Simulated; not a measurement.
This concerns the formation energy of Ba(BC)3 (Pm-3n) from the elements. Reaction: 3 B (R-3m) + 3 C (graphite) + Ba (bcc) → Ba(BC)3 (Pm-3n). Negative: the products are lower in energy. The value is per atom of the solid.

Ba(BC)3 (Pm-3n), 14 atoms in the cell; this is a structure built by hand that this text hasn't matched to a measured one, k-point mesh 8×8×8 on the run's own vectors.
```
BaB3C3
1.0
    4.96800     0.00000     0.00000
    0.00000     4.96800     0.00000
    0.00000     0.00000     4.96800
Ba B C
2 6 6
Cartesian
  0.00000   0.00000   0.00000
  2.48400   2.48400   2.48400
  1.24200   0.00000   2.48400
  3.72600   0.00000   2.48400
  2.48400   1.24200   0.00000
  2.48400   3.72600   0.00000
  0.00000   2.48400   1.24200
  0.00000   2.48400   3.72600
  1.24200   2.48400   0.00000
  3.72600   2.48400   0.00000
  0.00000   1.24200   2.48400
  0.00000   3.72600   2.48400
  2.48400   0.00000   1.24200
  2.48400   0.00000   3.72600
```

B (R-3m), 12 atoms in the cell, k-point mesh 8×8×8 on the run's own vectors. Conventional cell: a = b = 4.861 Å, c = 12.462 Å, α = β = 90.00°, γ = 120.00°.

C (graphite, P6₃/mmc), 4 atoms in the cell, k-point mesh 18×18×6 on the run's own vectors. Conventional cell: a = b = 2.4650 Å, c = 6.7419 Å, α = β = 90.00°, γ = 120.00°.

Ba (bcc, Im-3m), 1 atom in the cell, k-point mesh 18×18×18 on the run's own vectors. Conventional cell: a = b = c = 4.922 Å, α = β = γ = 90.00°.

Plane-wave PAW calculations with the program, its default PAW set, cutoff 420 eV, 500 eV for r2SCAN. The structures are at rest with PBE+D3(BJ); other levels are single points on them. Neutral cells; Fermi-Dirac smearing of at most 0.10 eV in the solids, energies taken to zero width. The lattices are those relaxed with PBE+D3(BJ), so at other levels the solids can be strained, which adds to the spread. A dispersion term (D3(BJ), or D4 for r2SCAN) was computed beside these levels and is taken off wherever the name lacks it. Static lattices, no vibrational contributions. The structures are the rest points that the relaxations reached, not proven lowest. Spin-orbit coupling is left out.

Question: Estimate the value that PBE returns for this input.

Answer: 0.26 eV/atom, for 3 B (R-3m) + 3 C (graphite) + Ba (bcc) → Ba(BC)3 (Pm-3n).

Question: How does the value move with the functional?

Answer: 
```tsv
Functional	value (eV/atom)	less PBE
r2SCAN	0.24	-0.02
r2SCAN+D4	0.21	-0.05
```

The levels shown span 0.05 eV/atom, from r2SCAN+D4 (0.21) to PBE (0.26).
